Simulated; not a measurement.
Base system: BeTe in the zinc blende structure (space group F-43m, No. 216; a = 5.6638 Å). Axes: x, y, z lie along the cube axes.

All numbers come from Kohn–Sham DFT with the PBE functional, run with PAW and 420 eV plane waves, scalar-relativistic without spin-orbit coupling, earlier PAW set.

Before the change:

```
Property                             Value
---------------------  -------------------
Valence-band top at Γ  0.00, 0.00, 0.00 eV
Smallest direct gap                3.64 eV
```

Modification: tensor shear ε_yz = −3.37 % (engineering shear γ = -0.0674); the atoms relax in the strained cell.

Q: Estimate the effect on the valence-band top at Γ, smallest direct gap, largest internal atomic displacement and stress.

A: The valence-band top at Γ (three highest levels, from the VBM) goes from 0.00, 0.00, 0.00 eV to 0.00, -0.31, -0.50 eV; the smallest direct gap falls by 0.75 eV (3.64 eV → 2.89 eV); the largest internal atomic displacement is 0.022 Å; the stress (xx, yy, zz, yz, xz, xy; compression positive) is (-0.03, 0.27, 0.27, 3.36, 0.00, 0.00) GPa.

Spin-orbit coupling, missing from the scalar runs, can matter with Te. Whether these cells are dynamically stable was not tested.
